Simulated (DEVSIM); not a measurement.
System: Co/ZrO2/SiO2/n-Si capacitor, at 300 K.

```
layer (left to right)  material  thickness (nm)  Nd (cm⁻³)
---------------------  --------  --------------  ---------
1                          ZrO2            11.0          -
2                          SiO2            1.10          -
3                            Si             490     2.8e17
```

Metal gate on the left, work function 5 eV. Fixed charge at the semiconductor interface 8.7e10 cm⁻² (in units of +e); interface traps 1.2e11 cm⁻² eV⁻¹, uniform in energy, neutral level at 0.5 of the gap above the valence band.

The device is made up for the run: typed textbook-type constants, with dimensions and the other settings drawn at random. Values at 300 K.

| parameter | ZrO2 | SiO2 | Si |
|---|---|---|---|
| gap (eV) | 5.7 | 9 | 1.124 |
| affinity (eV) | 2.6 | 0.9 | 4.05 |
| permittivity | 25 | 3.9 | 11.7 |
| Nc (cm⁻³) | - | - | 2.86e19 |
| Nv (cm⁻³) | - | - | 3.1e19 |

DEVSIM, 1D Poisson equation in equilibrium, Boltzmann statistics, complete ionisation; no quantum confinement or tunnelling. Metal contacts follow the ideal Schottky-Mott rule: no Fermi-level pinning, no interface dipoles.

**Question.** Tabulate band edges, carrier densities and field at 0.0 V on the gate.

**Answer.** Energies count from the Fermi level of the right contact; mesh points crowd at the junctions.

```json
[
 {"x (μm)": "0.000", "Ec (eV)": "2.400", "Ev (eV)": "-3.300", "n (cm⁻³)": "< 1e2", "p (cm⁻³)": "< 1e2", "field (V/cm)": "-110000"},
 {"x (μm)": "0.001110", "Ec (eV)": "2.387", "Ev (eV)": "-3.313", "n (cm⁻³)": "< 1e2", "p (cm⁻³)": "< 1e2", "field (V/cm)": "-110000"},
 {"x (μm)": "0.002932", "Ec (eV)": "2.366", "Ev (eV)": "-3.334", "n (cm⁻³)": "< 1e2", "p (cm⁻³)": "< 1e2", "field (V/cm)": "-110000"},
 {"x (μm)": "0.006036", "Ec (eV)": "2.331", "Ev (eV)": "-3.369", "n (cm⁻³)": "< 1e2", "p (cm⁻³)": "< 1e2", "field (V/cm)": "-110000"},
 {"x (μm)": "0.009422", "Ec (eV)": "2.292", "Ev (eV)": "-3.408", "n (cm⁻³)": "< 1e2", "p (cm⁻³)": "< 1e2", "field (V/cm)": "-110000"},
 {"x (μm)": "0.01069", "Ec (eV)": "2.278", "Ev (eV)": "-3.422", "n (cm⁻³)": "< 1e2", "p (cm⁻³)": "< 1e2", "field (V/cm)": "-110000"},
 {"x (μm)": "0.01141", "Ec (eV)": "3.944", "Ev (eV)": "-5.056", "n (cm⁻³)": "< 1e2", "p (cm⁻³)": "< 1e2", "field (V/cm)": "-730000"},
 {"x (μm)": "0.01214", "Ec (eV)": "0.743", "Ev (eV)": "-0.381", "n (cm⁻³)": "9500000", "p (cm⁻³)": "1.2e13", "field (V/cm)": "-230000"},
 {"x (μm)": "0.01330", "Ec (eV)": "0.717", "Ev (eV)": "-0.407", "n (cm⁻³)": "2.6e7", "p (cm⁻³)": "4.5e12", "field (V/cm)": "-220000"},
 {"x (μm)": "0.01574", "Ec (eV)": "0.664", "Ev (eV)": "-0.460", "n (cm⁻³)": "2.0e8", "p (cm⁻³)": "5.8e11", "field (V/cm)": "-210000"},
 {"x (μm)": "0.02070", "Ec (eV)": "0.564", "Ev (eV)": "-0.560", "n (cm⁻³)": "9.6e9", "p (cm⁻³)": "1.2e10", "field (V/cm)": "-190000"},
 {"x (μm)": "0.03522", "Ec (eV)": "0.333", "Ev (eV)": "-0.791", "n (cm⁻³)": "7.2e13", "p (cm⁻³)": "1600000", "field (V/cm)": "-130000"},
 {"x (μm)": "0.06025", "Ec (eV)": "0.145", "Ev (eV)": "-0.979", "n (cm⁻³)": "1.0e17", "p (cm⁻³)": "1100", "field (V/cm)": "-29000"},
 {"x (μm)": "0.1111", "Ec (eV)": "0.120", "Ev (eV)": "-1.004", "n (cm⁻³)": "2.8e17", "p (cm⁻³)": "420", "field (V/cm)": "-57"},
 {"x (μm)": "0.2571", "Ec (eV)": "0.120", "Ev (eV)": "-1.004", "n (cm⁻³)": "2.8e17", "p (cm⁻³)": "420", "field (V/cm)": "≈ 0"},
 {"x (μm)": "0.3821", "Ec (eV)": "0.120", "Ev (eV)": "-1.004", "n (cm⁻³)": "2.8e17", "p (cm⁻³)": "420", "field (V/cm)": "≈ 0"},
 {"x (μm)": "0.4436", "Ec (eV)": "0.120", "Ev (eV)": "-1.004", "n (cm⁻³)": "2.8e17", "p (cm⁻³)": "420", "field (V/cm)": "≈ 0"},
 {"x (μm)": "0.4729", "Ec (eV)": "0.120", "Ev (eV)": "-1.004", "n (cm⁻³)": "2.8e17", "p (cm⁻³)": "420", "field (V/cm)": "≈ 0"},
 {"x (μm)": "0.4914", "Ec (eV)": "0.120", "Ev (eV)": "-1.004", "n (cm⁻³)": "2.8e17", "p (cm⁻³)": "420", "field (V/cm)": "≈ 0"},
 {"x (μm)": "0.4975", "Ec (eV)": "0.120", "Ev (eV)": "-1.004", "n (cm⁻³)": "2.8e17", "p (cm⁻³)": "420", "field (V/cm)": "≈ 0"},
 {"x (μm)": "0.5003", "Ec (eV)": "0.120", "Ev (eV)": "-1.004", "n (cm⁻³)": "2.8e17", "p (cm⁻³)": "420", "field (V/cm)": "≈ 0"},
 {"x (μm)": "0.5021", "Ec (eV)": "0.120", "Ev (eV)": "-1.004", "n (cm⁻³)": "2.8e17", "p (cm⁻³)": "420", "field (V/cm)": "≈ 0"}
]
```
